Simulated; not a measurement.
Starting geometry of a relaxation of a model of amorphous Si₂₄O₄₉Mg, as a machine-learned potential (CHGNet) left it. It is a model cell: composition and starting density were chosen by hand, and all elements were melted together.

```
MgO49Si24
1.0
   10.35630     0.00000     0.00000
    0.00000    10.35630     0.00000
    0.00000     0.00000    10.35630
Si O Mg
24 49 1
Direct
  0.08019   0.10958   0.98268
  0.78566   0.35781   0.27527
  0.68571   0.63612   0.34372
  0.32805   0.73427   0.61136
  0.44132   0.96953   0.19582
  0.39993   0.67144   0.87863
  0.15870   0.35731   0.87732
  0.35158   0.24532   0.26879
  0.40782   0.40530   0.01494
  0.80427   0.99019   0.93115
  0.15487   0.54836   0.33736
  0.79942   0.59544   0.61377
  0.32622   0.22162   0.49287
  0.39746   0.70111   0.32474
  0.82761   0.90263   0.40447
  0.32937   0.94779   0.93786
  0.70987   0.70250   0.88071
  0.03492   0.35708   0.12588
  0.87416   0.31931   0.56303
  0.15126   0.39276   0.60469
  0.71731   0.06228   0.64002
  0.41933   0.01510   0.66661
  0.71279   0.07706   0.20614
  0.04246   0.74541   0.49687
  0.55105   0.71237   0.88649
  0.32742   0.07853   0.55566
  0.20031   0.01117   0.00046
  0.76983   0.03960   0.78591
  0.72232   0.50355   0.25716
  0.73988   0.68436   0.72536
  0.06867   0.20220   0.11416
  0.56179   0.07790   0.64917
  0.09652   0.21113   0.86174
  0.28940   0.59894   0.27142
  0.36780   0.03678   0.81344
  0.07888   0.42955   0.99451
  0.30896   0.33293   0.91362
  0.35593   0.63251   0.72920
  0.29078   0.31976   0.60845
  0.83073   0.01414   0.29155
  0.30471   0.79573   0.90644
  0.82341   0.44222   0.64830
  0.78622   0.19428   0.59074
  0.35806   0.35779   0.16187
  0.44815   0.94467   0.04145
  0.76821   0.83951   0.93518
  0.22399   0.23708   0.36922
  0.95630   0.01843   0.95761
  0.06686   0.67787   0.35518
  0.73112   0.06772   0.04983
  0.02821   0.29517   0.58285
  0.37430   0.55985   0.98650
  0.86166   0.35133   0.40846
  0.74400   0.94903   0.53139
  0.97439   0.88264   0.45927
  0.37330   0.84954   0.27430
  0.17400   0.76603   0.58302
  0.08810   0.43890   0.24774
  0.87501   0.36204   0.14100
  0.54420   0.66395   0.28393
  0.45112   0.25881   0.39804
  0.36083   0.10223   0.20845
  0.77382   0.76826   0.33492
  0.55560   0.36980   0.99973
  0.13367   0.44866   0.75108
  0.77451   0.58947   0.95999
  0.39169   0.68075   0.47955
  0.16419   0.49590   0.48665
  0.58649   0.99459   0.25098
  0.41391   0.86174   0.64137
  0.69634   0.23093   0.24798
  0.69486   0.59282   0.49393
  0.93990   0.65607   0.57580
  0.71731   0.44039   0.03141
```

These are PBE, scalar-relativistic without spin-orbit coupling (plane waves to 420 eV, PAW) values and carry that method's errors. Sampling: the zone centre alone; Fermi-Dirac width 0.02 eV; no spin polarisation. The cell may change its shape at fixed volume.

Cut-offs for bonds: Si-Si 2.60 Å, Si-O 1.90 Å, Si-Mg 2.82 Å, O-O 1.58 Å, O-Mg 2.48 Å, Mg-Mg 3.19 Å. Two cations that share two anions don't count as bonded, nor two that share one unless they lie closer than Si-Si 2.38 Å, Si-Mg 2.74 Å, Mg-Mg 3.10 Å.

Problem. What does the relaxation do?

Solution. The energy falls by 6 meV/atom in 19 steps, and the largest force component goes from 0.28 to 0.019 eV/Å. The run converged. Stress components of up to 0.8 GPa stay. Mean coordination at one set of cut-offs (metal atoms count anions alone where O, N, F or Cl are present): Si 4.00 to 4.00, O 2.04 to 2.04, Mg 4.00 to 4.00.

Problem. How do the atoms move (Å, apart from the cell's own change and a common shift)?

Solution. 
```json
[
 {"atom": "O32", "dx": "0.25", "dy": "-0.31", "dz": "0.32"},
 {"atom": "O26", "dx": "0.48", "dy": "0.06", "dz": "-0.02"},
 {"atom": "O28", "dx": "0.43", "dy": "0.22", "dz": "-0.04"},
 {"atom": "O62", "dx": "0.41", "dy": "0.09", "dz": "0.05"},
 {"atom": "O46", "dx": "-0.29", "dy": "0.19", "dz": "-0.16"},
 {"atom": "O61", "dx": "-0.07", "dy": "0.37", "dz": "0.05"},
 {"atom": "O66", "dx": "-0.25", "dy": "0.20", "dz": "0.09"},
 {"atom": "O47", "dx": "0.12", "dy": "-0.29", "dz": "-0.04"},
 {"atom": "O48", "dx": "0.10", "dy": "-0.28", "dz": "0.10"},
 {"atom": "O50", "dx": "0.25", "dy": "0.16", "dz": "-0.04"},
 {"atom": "O39", "dx": "-0.22", "dy": "-0.20", "dz": "0.02"},
 {"atom": "O69", "dx": "0.20", "dy": "-0.12", "dz": "-0.14"},
 {"atom": "Mg74", "dx": "-0.19", "dy": "0.13", "dz": "0.11"},
 {"atom": "O43", "dx": "-0.18", "dy": "0.05", "dz": "-0.17"},
 {"atom": "O38", "dx": "-0.23", "dy": "-0.06", "dz": "0.01"},
 {"atom": "O25", "dx": "-0.16", "dy": "0.04", "dz": "-0.17"},
 {"atom": "O53", "dx": "0.00", "dy": "0.23", "dz": "0.00"},
 {"atom": "Si17", "dx": "-0.20", "dy": "0.08", "dz": "-0.06"},
 {"atom": "O54", "dx": "0.19", "dy": "-0.04", "dz": "0.05"},
 {"atom": "Si22", "dx": "0.16", "dy": "-0.04", "dz": "0.10"},
 {"atom": "Si21", "dx": "0.17", "dy": "-0.04", "dz": "0.04"},
 {"atom": "O51", "dx": "-0.15", "dy": "-0.06", "dz": "-0.05"},
 {"atom": "O64", "dx": "-0.15", "dy": "0.05", "dz": "0.00"},
 {"atom": "Si23", "dx": "0.15", "dy": "0.02", "dz": "-0.04"},
 {"atom": "Si5", "dx": "0.16", "dy": "0.01", "dz": "0.00"},
 {"atom": "O55", "dx": "0.09", "dy": "0.01", "dz": "-0.13"},
 {"atom": "Si6", "dx": "-0.15", "dy": "0.03", "dz": "-0.03"},
 {"atom": "O56", "dx": "0.14", "dy": "0.02", "dz": "0.06"},
 {"atom": "O33", "dx": "-0.09", "dy": "-0.11", "dz": "0.01"},
 {"atom": "Si20", "dx": "-0.08", "dy": "-0.11", "dz": "-0.03"},
 {"atom": "Si10", "dx": "0.11", "dy": "0.07", "dz": "-0.04"},
 {"atom": "O44", "dx": "-0.13", "dy": "0.03", "dz": "-0.02"},
 {"atom": "O58", "dx": "0.04", "dy": "-0.12", "dz": "0.02"},
 {"atom": "O49", "dx": "-0.05", "dy": "-0.11", "dz": "0.00"},
 {"atom": "O70", "dx": "-0.07", "dy": "-0.04", "dz": "0.09"},
 {"atom": "O40", "dx": "0.09", "dy": "0.08", "dz": "0.02"},
 {"atom": "O27", "dx": "0.07", "dy": "0.07", "dz": "0.06"},
 {"atom": "Si1", "dx": "0.01", "dy": "-0.10", "dz": "0.05"},
 {"atom": "O65", "dx": "-0.05", "dy": "-0.09", "dz": "-0.04"},
 {"atom": "O31", "dx": "-0.10", "dy": "-0.05", "dz": "0.01"},
 {"atom": "O73", "dx": "-0.07", "dy": "0.09", "dz": "0.01"},
 {"atom": "Si9", "dx": "-0.11", "dy": "0.02", "dz": "-0.02"},
 {"atom": "O37", "dx": "-0.10", "dy": "-0.02", "dz": "-0.03"},
 {"atom": "O60", "dx": "-0.04", "dy": "-0.08", "dz": "0.06"},
 {"atom": "Si4", "dx": "-0.10", "dy": "-0.04", "dz": "0.00"},
 {"atom": "O72", "dx": "0.00", "dy": "-0.10", "dz": "-0.01"},
 {"atom": "Si19", "dx": "-0.08", "dy": "0.06", "dz": "-0.03"},
 {"atom": "Si7", "dx": "-0.07", "dy": "-0.07", "dz": "-0.02"},
 {"atom": "O29", "dx": "-0.06", "dy": "0.00", "dz": "-0.07"},
 {"atom": "O52", "dx": "-0.09", "dy": "0.03", "dz": "0.02"},
 {"atom": "O41", "dx": "-0.09", "dy": "0.02", "dz": "-0.01"},
 {"atom": "Si15", "dx": "0.09", "dy": "0.02", "dz": "-0.01"},
 {"atom": "Si8", "dx": "0.07", "dy": "0.05", "dz": "0.02"},
 {"atom": "O59", "dx": "0.00", "dy": "0.08", "dz": "-0.02"},
 {"atom": "Si2", "dx": "0.04", "dy": "0.07", "dz": "-0.02"},
 {"atom": "O57", "dx": "-0.02", "dy": "0.01", "dz": "-0.08"},
 {"atom": "O30", "dx": "-0.07", "dy": "-0.03", "dz": "-0.01"},
 {"atom": "O68", "dx": "0.04", "dy": "-0.06", "dz": "0.01"},
 {"atom": "O35", "dx": "0.03", "dy": "0.06", "dz": "0.02"},
 {"atom": "O34", "dx": "-0.05", "dy": "0.04", "dz": "0.01"},
 {"atom": "O42", "dx": "0.01", "dy": "0.01", "dz": "0.06"},
 {"atom": "Si18", "dx": "-0.04", "dy": "-0.04", "dz": "-0.02"},
 {"atom": "Si24", "dx": "-0.02", "dy": "0.00", "dz": "-0.06"},
 {"atom": "O67", "dx": "-0.02", "dy": "-0.02", "dz": "0.05"},
 {"atom": "O36", "dx": "-0.02", "dy": "-0.04", "dz": "-0.03"},
 {"atom": "Si14", "dx": "0.03", "dy": "-0.01", "dz": "0.05"},
 {"atom": "Si13", "dx": "0.06", "dy": "0.00", "dz": "0.00"},
 {"atom": "O71", "dx": "0.05", "dy": "0.00", "dz": "0.02"},
 {"atom": "Si3", "dx": "-0.04", "dy": "-0.03", "dz": "0.00"},
 {"atom": "Si16", "dx": "-0.02", "dy": "0.04", "dz": "0.02"},
 {"atom": "Si11", "dx": "-0.01", "dy": "-0.04", "dz": "0.01"},
 {"atom": "Si12", "dx": "-0.03", "dy": "0.00", "dz": "0.02"},
 {"atom": "O63", "dx": "-0.02", "dy": "0.01", "dz": "0.01"},
 {"atom": "O45", "dx": "-0.02", "dy": "0.00", "dz": "0.00"}
]
```
